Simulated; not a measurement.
**Pt: response to strain**

Start from Pt in the fcc (Cu type) structure (space group Fm-3m, No. 225; a = 3.940 Å). Axes: x, y, z lie along the cube axes.

Strains are applied to the cell and any free atomic positions relax; under biaxial strain the out-of-plane vector relaxes too.

Computed with plane-wave PAW DFT at the r2SCAN level (unnamed code 500 eV), without spin-orbit coupling.

Notes on the quantities. energy relative to the base: free energy F; pressure: mean of the normal stresses, compression positive.

```json
[
 {"variant": "base", "energy relative to the base": "0 meV/atom", "pressure": "0.0 GPa", "space group": "Fm-3m (No. 225)", "shortest interatomic distance": "2.786 Å"},
 {"variant": "biaxial strain −4.01 %, plane normal [001], relaxed out of plane", "energy relative to the base": "+45 meV/atom", "pressure": "8.6 GPa", "space group": "I4/mmm (No. 139)", "shortest interatomic distance": "(withheld)"},
 {"variant": "biaxial strain +2.39 %, plane normal [110], relaxed out of plane", "energy relative to the base": "+17 meV/atom", "pressure": "-5.2 GPa", "space group": "Immm (No. 71)", "shortest interatomic distance": "2.719 Å"},
 {"variant": "biaxial strain −2.24 %, plane normal [111], relaxed out of plane", "energy relative to the base": "+16 meV/atom", "pressure": "5.4 GPa", "space group": "R-3m (No. 166)", "shortest interatomic distance": "2.724 Å"},
 {"variant": "biaxial strain +4.86 %, plane normal [111], relaxed out of plane", "energy relative to the base": "+55 meV/atom", "pressure": "-7.3 GPa", "space group": "R-3m (No. 166)", "shortest interatomic distance": "2.736 Å"},
 {"variant": "isotropic strain −5.98 %", "energy relative to the base": "+0.547 eV/atom", "pressure": "82.3 GPa", "space group": "Fm-3m (No. 225)", "shortest interatomic distance": "2.620 Å"},
 {"variant": "isotropic strain +1.23 %", "energy relative to the base": "+17 meV/atom", "pressure": "-9.0 GPa", "space group": "Fm-3m (No. 225)", "shortest interatomic distance": "2.820 Å"},
 {"variant": "uniaxial strain ε_yy = −0.41 %", "energy relative to the base": "+0.3 meV/atom", "pressure": "1.1 GPa", "space group": "I4/mmm (No. 139)", "shortest interatomic distance": "2.780 Å"},
 {"variant": "uniaxial strain ε_yy = +5.45 %", "energy relative to the base": "+42 meV/atom", "pressure": "(withheld)", "space group": "I4/mmm (No. 139)", "shortest interatomic distance": "2.786 Å"},
 {"variant": "uniaxial strain ε_zz = +4.75 %", "energy relative to the base": "+32 meV/atom", "pressure": "-10.8 GPa", "space group": "I4/mmm (No. 139)", "shortest interatomic distance": "2.786 Å"}
]
```

### Question
Complete the table.

### Answer

- biaxial strain −4.01 %, plane normal [001], relaxed out of plane, shortest interatomic distance: 2.674 Å
- uniaxial strain ε_yy = +5.45 %, pressure: -12.1 GPa

A biaxial case was relaxed in a doubled cell and then solved in the primitive one. Without a gap, meshes like the base's 20×20×20 leave anisotropic stresses uncertain by several tenths of a GPa, and small strain energies with them. No phonon test of stability was made. The final runs are not spin-polarised. Pt lies near a magnetic instability that expansion can trigger; it was not tested.
